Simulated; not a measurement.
Take TiB$_{2}$ (space group P6/mmm, No. 191; a = 3.0247 Å, c = 3.2226 Å) as the base.

Structures relaxed with r2SCAN, PAW, 500 eV (no spin-orbit coupling).

Base:

Simulated powder pattern, Cu Kα, λ = 1.54184 Å (kinematic, ideal powder, no thermal factors, no anomalous dispersion; the 14 strongest lines at most, above 2 %, up to 2θ = 90°):

```
2θ (°)  I/Imax (%)    hkl
------  ----------  -----
27.68           20  (001)
34.23           57  (100)
44.58          100  (101)
57.17          9.3  (002)
61.29           22  (110)
68.35           13  (102)
68.54          8.7  (111)
72.12          5.4  (200)
78.89           15  (201)
88.71           15  (112)
```

One thing is altered: every Ti is replaced by Hf, then cell and atoms are relaxed.

After the change:

Simulated powder pattern, Cu Kα, λ = 1.54184 Å (kinematic, ideal powder, no thermal factors, no anomalous dispersion; the 14 strongest lines at most, above 2 %, up to 2θ = 90°):

| 2θ (°) | d (Å) | I/Imax (%) | hkl |
|---|---|---|---|
| 25.60 | 3.479 | 45 | (001) |
| 32.98 | 2.716 | 81 | (100) |
| 42.21 | 2.141 | 100 | (101) |
| 52.61 | 1.740 | 9.5 | (002) |
| 58.89 | 1.568 | 20 | (110) |
| 63.51 | 1.465 | 26 | (102) |
| 65.26 | 1.430 | 23 | (111) |
| 69.17 | 1.358 | 10 | (200) |
| 75.08 | 1.265 | 19 | (201) |
| 82.88 | 1.165 | 16 | (112) |

The indices refer to each structure's own conventional cell; one index is shown for lines that coincide.

Stability against distortions was not tested. All final runs are without spin polarisation.
